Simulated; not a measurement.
BeF2 (P3₁21, No. 152), treated with rVV10 (PAW).

Run with plane-wave cutoff 500 eV, scalar-relativistic PAW data made under PBE.

Computed at the level's own relaxed cell.

Q: Give the computed equilibrium volume per atom, lattice parameter a and lattice parameter c.

A: 
- equilibrium volume per atom = 10.98 Å³/atom
- lattice parameter a = 4.701 Å
- lattice parameter c = 5.165 Å

The computed numbers hold no vibrational or temperature effects.

The result took around 5 core-minutes (rough).

The program is a first-principles code.
